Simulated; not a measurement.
**ZrSiO$_{4}$ (space group I4_1/amd, No. 141)**

```xyz
12
Lattice="-3.3082 3.3082 2.9883 3.3082 -3.3082 2.9883 3.3082 3.3082 -2.9883" Properties=species:S:1:pos:R:3 pbc="T T T"
O      3.3082     2.0884    -1.0820
O      3.3082     1.2198     2.5761
O      3.3082    -1.2198     2.5761
O      0.0000     1.2198     1.9064
O      1.2198     0.0000     4.0703
O      4.5279     0.0000     0.4122
O      2.0884     0.0000     0.4122
O      2.0884     3.3082     1.0820
Si     0.0000     0.0000     2.9883
Si     3.3082     0.0000     1.4942
Zr     0.0000     3.3082     1.4942
Zr     0.0000     0.0000     0.0000
```

Level of theory: PBEsol (plane waves to 420 eV, PAW, no SOC). k-mesh 6×6×6 (Γ-centred); smearing 0.05 eV (Fermi–Dirac).

| Property | Result |
|---|---|
| Volume per atom | 10.90 Å³ |
| Density | 4.65 g/cm³ |
| Band gap | 4.71 eV (uncertain: the edges found on the path are not clean extrema) |
| Total energy | -1167.102 eV/atom (σ→0; compares only within this code and set-up) |

Stability against distortions was not tested.

The program is a code for electronic structure.
